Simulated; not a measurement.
A 65-atom cell of C interstitial in 3C silicon carbide, charge +1, off equilibrium (a step of a relaxation). Method: PBE, PAW (plane waves to 420 eV). 2×2×2 shifted k-points, spin-polarised from a moment of 1 μB. The relaxation began from the geometry relaxed at the charge before, with small random moves. Other starts of this defect can end lower.

```
65
Lattice="8.760 0.000 0.000 0.000 0.000 -8.760 0.000 8.760 0.000" Properties=species:S:1:pos:R:3 pbc="T T T"
Si     0.004     0.011     0.031
Si    -0.083     2.328    -2.075
Si     2.200     2.202     0.024
Si     2.275    -0.155    -2.053
C      1.115     3.324    -1.042
C      0.856     0.622    -3.014
C      3.285     1.104    -1.089
C      3.378     3.382    -3.261
Si     0.004     4.408     0.043
Si    -0.004     6.551    -2.158
Si     2.213     6.567     0.045
Si     2.209     4.410    -2.168
C      1.090     7.618    -1.023
C      1.105     5.485    -3.267
C      3.301     5.494    -1.072
C      3.308     7.661    -3.277
Si    -0.101    -0.158    -4.433
Si     0.017     2.204    -6.560
Si     2.400     2.469    -4.562
Si     2.200     0.026    -6.556
C      1.102     3.379    -5.538
C      1.106     1.108    -7.647
C      3.317     1.131    -5.480
C      3.304     3.302    -7.658
Si     0.006     4.410    -4.367
Si     0.000     6.573    -6.569
Si     2.206     6.567    -4.366
Si     2.220     4.439    -6.601
C      1.118     7.659    -5.471
C      1.104     5.503    -7.652
C      3.309     5.497    -5.468
C      3.296     7.690    -7.640
Si     4.397     0.015     0.026
Si     4.400     2.206    -2.179
Si     6.566     2.218     0.034
Si     6.570     0.011    -2.166
C      5.479     3.298    -1.074
C      5.488     1.106    -3.266
C      7.655     1.120    -1.052
C      7.642     3.324    -3.274
Si     4.398     4.399     0.015
Si     4.407     6.575    -2.161
Si     6.574     6.585     0.024
Si     6.556     4.408    -2.163
C      5.484     7.682    -1.069
C      5.491     5.504    -3.264
C      7.664     5.478    -1.064
C      7.621     7.617    -3.255
Si     4.393     0.027    -4.359
Si     4.419     2.219    -6.582
Si     6.576     2.201    -4.358
Si     6.573     0.014    -6.557
C      5.497     3.302    -5.464
C      5.489     1.112    -7.649
C      7.689     1.099    -5.444
C      7.674     3.297    -7.640
Si     4.441     4.440    -4.379
Si     4.398     6.597    -6.558
Si     6.553     6.567    -4.372
Si     6.584     4.399    -6.558
C      5.479     7.690    -5.456
C      5.486     5.493    -7.645
C      7.669     5.494    -5.460
C      7.667     7.681    -7.644
C      1.237     1.808    -3.405
```

Problem. Which atoms (counted from 1) feel the largest forces, and how much energy is released by the end of this relaxation?

Solution. 
| atom | Fx | Fy | Fz | size (eV/Å) |
|---|---|---|---|---|
| C65 | -0.30 | 0.48 | 0.38 | 0.68 |
| Si2 | 0.30 | 0.03 | -0.32 | 0.44 |
| C6 | 0.19 | -0.24 | -0.21 | 0.37 |
| Si4 | -0.23 | -0.04 | -0.04 | 0.24 |
| C13 | 0.07 | -0.09 | 0.19 | 0.22 |
Relaxation lowers the energy by 0.23 eV.
